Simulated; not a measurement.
NiTe2, thickness series

Take NiTe₂ in the CdI2 type structure (space group P-3m1, No. 164; a = 3.8491 Å, c = 5.2821 Å; non-magnetic; layered, stacked along the Cartesian z axis) as the base.

Free-standing slabs (3 atom(s) a layer) normal to the stacking axis with 15 Å of vacuum; in-plane cell relaxed.

Calculations: plane-wave PAW DFT at the r2SCAN+rVV10 level (unnamed code 500 eV), no spin-orbit coupling.

Notes on the quantities. excess energy per area of both faces: slab less bulk energy over the cell's area: twice a surface energy; uncertain by up to 0.1 J/m².

```json
[
 {"case": "base", "excess energy per area of both faces": "–", "in-plane lattice parameter a": "3.849 Å", "thickness between the outermost nuclei": "–", "shortest interatomic distance": "2.575 Å"},
 {"case": "1 layer", "excess energy per area of both faces": "0.61 J/m²", "in-plane lattice parameter a": "3.727 Å", "thickness between the outermost nuclei": "2.75 Å", "shortest interatomic distance": "2.554 Å"},
 {"case": "2 layers", "excess energy per area of both faces": "0.6 J/m²", "in-plane lattice parameter a": "3.796 Å", "thickness between the outermost nuclei": "8.08 Å", "shortest interatomic distance": "2.551 Å"},
 {"case": "3 layers", "excess energy per area of both faces": "0.6 J/m²", "in-plane lattice parameter a": "3.820 Å", "thickness between the outermost nuclei": "13.26 Å", "shortest interatomic distance": "2.559 Å"}
]
```

Slab and bulk use different k-meshes, which limits the precision of the excess energy. Whether these cells are dynamically stable was not tested. Seeded moments were not kept for the base. The final runs are not spin-polarised.
